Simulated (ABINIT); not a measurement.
**Several settings converged on a (111) slab of Sn (cut from a parent of space group no. 227; 2 atoms in the cell)**

```
CELL_PARAMETERS angstrom
      4.60218     0.00000     0.00000
      2.30109     3.98561     0.00000
      0.00000     0.00000    16.81831
ATOMIC_POSITIONS crystal
  Sn 0.58333 0.58333 0.41621
  Sn 0.58333 0.58333 0.58379
```

Base method: PBE, norm-conserving pseudopotentials (PseudoDojo nc-sr-05 PBE standard) (plane waves; ABINIT).

Base settings: pseudos = [Sn.upf]; ecut = 36 Ha; ixc = 11; occopt = 3; tsmear = 0.02 eV; ngkpt = 3 3 1; nshiftk = 1; shiftk = 0 0 0; potentials = PseudoDojo nc-sr-05 PBE standard; nband = 19.

The count of work is k-points × plane waves × bands × iterations; it is no time. 

**The vacuum**

The mesh stays at the base's, so the ladder's end is converged at best in this setting alone.

Only quantities that move along the ladder and can be compared are tabulated.

```tsv
vacuum between outermost atoms (Å)	free energy less the last step's (meV/atom)	largest difference of a force vector from the last step's (eV/Å)	count of work / last
3.0	-1063.06	1.111	0.056
5.0	-265.53	0.610	0.075
14.0	-0.01	0.000	0.44
30.0	0.00	0.000	1.0
```

Smallest vacuum between outermost atoms (Å) that holds the free energy within 2 meV/atom of the last step, with all finer ones: 14.0, at 0.44 of the last step's count of work; the step before is off by 270 meV/atom.

Smallest vacuum between outermost atoms (Å) that holds the forces within 0.005 eV/Å of the last step, with all finer ones: 14.0, at 0.44 of the last step's count of work; the step before is off by 0.61 eV/Å.

**The k-point mesh**

Only quantities that move along the ladder and can be compared are tabulated.

```tsv
ngkpt	free energy less the last step's (meV/atom)	largest difference of a force vector from the last step's (eV/Å)	count of work / last
2 2 1	-135.46	1.201	0.096
3 3 1	-135.23	0.126	0.38
5 5 1	27.88	0.025	0.58
8 8 1	0.00	0.000	1.0
```

Coarsest ngkpt that holds the free energy within 5 meV/atom: not settled: the last two steps still differ by 28 meV/atom, over half the tolerance, so the ladder does not show it.

Coarsest ngkpt that holds the forces within 0.02 eV/Å: not settled: the last two steps still differ by 0.025 eV/Å, over half the tolerance, so the ladder does not show it.

Two neighbours can agree and both be off: 2 2 1 and 3 3 1 differ by 0.23 meV/atom in the free energy, yet lie about 140 meV/atom from the last step.

**The plane-wave cutoff**

The mesh stays at the base's, so the ladder's end is converged at best in this setting alone.

Only quantities that move along the ladder and can be compared are tabulated.

| ecut | free energy less the last step's (meV/atom) | largest difference of a force vector from the last step's (eV/Å) | count of work / last |
|---|---|---|---|
| 18 Ha | 19766.99 | 0.133 | 0.096 |
| 25 Ha | 1115.81 | 0.002 | 0.20 |
| 36 Ha | 0.76 | 0.000 | 0.41 |
| 72 Ha | 0.00 | 0.000 | 1.0 |

Coarsest ecut that holds the forces within 0.005 eV/Å of the last step, with all finer ones: 25 Ha, at 0.20 of the last step's count of work; the step before is off by 0.13 eV/Å.

Coarsest ecut that holds the free energy within 5 meV/atom of the last step, with all finer ones: 36 Ha, at 0.41 of the last step's count of work; the step before is off by 1100 meV/atom.

On the base run: the starting cell has typed, rounded lattice constants, without a prior relaxation at this level. The slab is cut from that crystal, and its faces are unrelaxed. The cut goes through three of each atom's four bonds, which leaves a sheet of upright Sn pairs: a hypothetical test structure, not the usual buckled double layer of a (111) face. It was run without spin polarization. Its lattice was rescaled by up to half a per cent. Without a gap this mesh is coarse (it stands for a supercell whose shortest in-plane vector is 14 Å).
